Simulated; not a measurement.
Results of PBE (PAW) for L1₀ (CuAu-type) FePd.

Run with plane-wave cutoff 520 eV, 20×20×16 k mesh (along the axes of the cell as run), Fermi–Dirac smearing 0.05 eV, spin-polarised with parallel moments, scalar-relativistic PAW data made under PBE.

Shape and atoms are relaxed at each volume.

Pressure at four volumes; x = ln(V/13.859 Å³). One pressure is withheld.

```
V (Å³/atom)        x  P (GPa)
-----------  -------  -------
13.304       -0.0409     7.53
13.859        0.0000     0.00
14.136        0.0198    -3.11
14.413        0.0392        ?
```

Q: Pass a parabola P(x) through the three rows shown, estimate the bulk modulus and its pressure derivative near zero pressure, and predict the withheld pressure.

A: Slopes between the rows: (0.00 − (7.53))/(0.0000 − (-0.0409)) = -184.11 and (-3.11 − (0.00))/(0.0198 − (0.0000)) = -157.07 GPa. Their difference over the span 0.0607 is c = 27.04/0.0607 = 445.5 GPa, so P(x) = 7.53 + (-184.11)(x − (-0.0409)) + 445.5 (x − (-0.0409))(x − (0.0000)). At the middle row B = −dP/dx = −[-184.11 + 445.5 × 0.0409] = 165.9 GPa, and B′ = dB/dP = 2c/B = 5.4. At x = 0.0392 the parabola gives -5.82 GPa; the run gives -5.86 GPa. The Birch–Murnaghan fit to the energies at all volumes has B0 = 166 GPa and B′ = 5.3.

Note: the bulk modulus comes from volumes at which shape and atoms were relaxed.
